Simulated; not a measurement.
The boundary is one mirror-built cell; no search for the lowest one was made.

System: mirror twin boundary on (103) in Mg (P6_3/mmc), close pairs merged, in-plane lattice of the filed cell; relaxed on a coarser mesh with the in-plane cell held.

Consider the following.

```
Mg
1.0
    3.17202     0.00000     0.00000
   -1.58601     9.71331     0.00000
    0.00000     0.00000    41.62375
Mg
55
Direct
  0.83056   0.74443   0.02397
  0.68058   0.44447   0.05931
  0.45496   0.99323   0.06113
  0.30390   0.69111   0.09099
  0.07112   0.22555   0.09813
  0.92284   0.92899   0.12673
  0.69318   0.46967   0.13365
  0.54294   0.16919   0.16318
  0.31324   0.70980   0.16869
  0.16350   0.41033   0.19854
  0.93322   0.94975   0.20434
  0.78348   0.65028   0.23418
  0.55319   0.18970   0.23998
  0.40345   0.89022   0.26983
  0.17317   0.42965   0.27562
  0.02343   0.13017   0.30547
  0.79314   0.66960   0.31126
  0.64340   0.37012   0.34111
  0.41311   0.90955   0.34691
  0.26338   0.61007   0.37675
  0.03353   0.15039   0.38244
  0.88274   0.84879   0.41207
  0.65365   0.39062   0.41897
  0.50456   0.09243   0.44748
  0.27207   0.62746   0.45541
  0.12508   0.33348   0.48549
  0.89262   0.86856   0.48733
  0.74678   0.57688   0.52397
  0.50980   0.10291   0.52397
  0.89262   0.86856   0.56062
  0.12508   0.33348   0.56246
  0.27207   0.62746   0.59254
  0.50456   0.09243   0.60047
  0.65365   0.39062   0.62898
  0.88274   0.84879   0.63588
  0.03353   0.15039   0.66551
  0.26338   0.61007   0.67119
  0.41311   0.90955   0.70104
  0.64340   0.37012   0.70684
  0.79314   0.66960   0.73668
  0.02343   0.13017   0.74248
  0.17317   0.42965   0.77233
  0.40345   0.89022   0.77812
  0.55319   0.18970   0.80797
  0.78348   0.65028   0.81376
  0.93322   0.94975   0.84361
  0.16350   0.41033   0.84941
  0.31324   0.70980   0.87925
  0.54294   0.16919   0.88476
  0.69318   0.46967   0.91430
  0.92284   0.92899   0.92122
  0.07112   0.22555   0.94982
  0.30390   0.69111   0.95695
  0.45496   0.99323   0.98682
  0.68058   0.44447   0.98864
```

The periodic cell holds two unlike boundaries, at fractional heights of about 0.02 and 0.52. The junction is the one at 0.52, between leads of crystalline Mg on either side.

Values are means of three energies within 0.05 eV of the Fermi level, on a potential converged at a Fermi-Dirac width of 0.05 eV. Resistances leave out the leads' Sharvin resistance. Spin-orbit coupling is left out.

Give the specific resistance of the junction and the share of channels that pass that PBE yields.

AR = 0.83 × 10⁻¹⁵ Ω m²; 59 % of the channels of the narrower lead pass.
